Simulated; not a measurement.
The reference is Mg₂Si (space group Fm-3m, No. 225; a = 6.340 Å). Axes: x, y, z lie along the cube axes.

Level of theory: r2SCAN (PAW, no spin-orbit coupling), earlier PAW set.

Modification: the cell is stretched by 2.38 % along x with no lateral relaxation, atoms relaxed at fixed cell.

Question: Predict the stress tensor and what it implies for the stiffness.

Answer: Stress of the strained cell less that of the base (GPa, compression positive):
```
  -2.91    0.00    0.00
   0.00   -0.50    0.00
   0.00    0.00   -0.50
```

Then −Δσ_ii/ε with ε = 0.0238 gives secant stiffness values (nonlinear terms included at this strain): C11 ≈ 122 GPa, C12 ≈ 21 GPa and C13 ≈ 21 GPa.

As a check, the harmonic strain energy −½ V₀ Δσ:ε is 4.6 meV/atom; the computed energy rise is 4.6 meV/atom.

Stability against distortions was not tested.
